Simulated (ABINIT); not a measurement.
# Convergence series on Ca3Y (I4/mmm, 4 atoms in the cell)

```yaml
crystal:
  lattice:
    - [-2.72119, 2.72119, 5.51659]
    - [2.72119, -2.72119, 5.51659]
    - [2.72119, 2.72119, -5.51659]
  atoms:
    - { symbol: Ca, position: [0.75000, 0.25000, 0.50000] }
    - { symbol: Ca, position: [0.25000, 0.75000, 0.50000] }
    - { symbol: Ca, position: [0.50000, 0.50000, 0.00000] }
    - { symbol: Y, position: [0.00000, 0.00000, 0.00000] }
```

Level of theory: PBEsol, PAW (JTH v2.0 PBE PAW, files made for PBE) (plane waves; ABINIT 10.0.3).

The starting cell comes from a database of computed structures (which also holds hypothetical and non-ambient phases and stackings), without a prior relaxation at this level. Its lattice was rescaled by a random factor within 2.5 % of one. The potentials were made for another functional than the one used.

Held fixed: pseudos = [Ca.GGA_PBE-JTH.xml, Y.GGA_PBE-JTH.xml]; ecut = 40 Ry; pawecutdg = 80 Ry; ixc = -116133; occopt = 6; tsmear = 0.05 eV; nshiftk = 1; shiftk = 0 0 0; potentials = JTH v2.0 PBE PAW; nband = 28; kptopt = 1; nstep = 60; tolvrs = 1e-12.

These are the values that this program gave, and no reference: the one-centre exchange-correlation terms come from a truncated expansion.

One setting was refined from run 1 to run 5; energies are per atom, relative to the last run.

| run | ΔF (meV/atom) | pressure (GPa) | k-points | plane waves |
|---|---|---|---|---|
| 1 | 505.2 | -7.41 | 1 | 2371 |
| 2 | -9.0 | -1.21 | 4 | 2371 |
| 3 | -11.3 | -1.41 | 6 | 4737 |
| 4 | -5.7 | -1.63 | 13 | 4740 |
| 5 | 0.00 | -1.68 | 18 | 4740 |

The setting refined is the k-point mesh: ngkpt, over 1 1 1, 2 2 2, 3 3 3, 4 4 4, 5 5 5. The plane-wave counts of runs 1 and 2 are about half the others only because time reversal lets the program store half the coefficients at all their k-points; the cutoff is the same throughout. The last step still moves the energy by 5.7 meV/atom, so the densest mesh here is not shown to be converged.
